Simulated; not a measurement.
A structure of (P,As) alloy cell AsP7 (black-phosphorus type start) off equilibrium:

```xyz
16
Lattice="-1.6700 5.4936 -4.5682 1.6700 -5.4936 -4.5682 -5.0101 -5.4936 0.0000" Properties=species:S:1:pos:R:3 pbc="T T T"
P      0.0000    -4.4403    -4.9739
P     -1.6700     1.0532    -4.9739
P     -5.0101     1.0532    -4.9739
As    -3.3400    -4.4403    -4.9739
P     -1.6700    -1.0532    -4.1624
P      0.0000    -6.5468    -4.1624
P     -3.3400    -6.5468    -4.1624
P     -5.0101    -1.0532    -4.1624
P      0.0000    -1.0532    -7.2580
P      0.0000    -1.0532    -2.6898
P     -3.3400    -1.0532    -2.6898
As    -3.3400    -1.0532    -7.2580
P     -1.6700    -4.4403    -1.8783
P     -1.6700    -4.4403    -6.4465
P     -5.0101    -4.4404    -6.4465
P     -5.0101    -4.4404    -1.8783
```

All values below come from PBE+D3(BJ) (plane waves to 420 eV, PAW). No spin–orbit coupling. Its k-point mesh 4×4×4, Fermi–Dirac width 0.01 eV.

Q: What forces act on the atoms (eV/Å, in the order given), and what is the pressure?

A: 
```
atom      Fx      Fy      Fz
----  ------  ------  ------
P1     0.062   0.056   0.119
P2    -0.020   0.101   0.150
P3    -0.009   0.086   0.169
As4   -0.037   1.464   1.629
P5     0.018  -0.101  -0.149
P6     1.105  -0.053  -1.157
P7    -1.112  -1.292  -0.640
P8    -0.009  -0.076  -0.126
P9    -0.010  -0.052   0.114
P10   -0.034  -0.105   0.158
P11    0.034  -0.038   0.138
As12   0.014  -1.520   1.665
P13    0.006   1.361   0.362
P14    1.117   0.014  -1.127
P15   -1.121   0.038  -1.152
P16   -0.004   0.117  -0.154
```

Pressure: 0.77 GPa.
